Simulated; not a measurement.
H on the 1x1 (0001) surface of TiB2 (cut with top plane 2 B), one in a 1x1 cell, energies for each (8.0 Å²). Energies are against ½ H2(g), without zero-point or thermal terms; each row is named by its start. Symmetry kept H from moving sideways, so a site needn't be a true minimum.

Method: PBE (plane waves to 420 eV, PAW).

Problem. Which site binds most strongly?
A) over Ti at depth 1.5 Å
B) top B

Solution. B, top B. Adsorption energies: top B -0.64 eV; over Ti at depth 1.5 Å 1.01 eV.
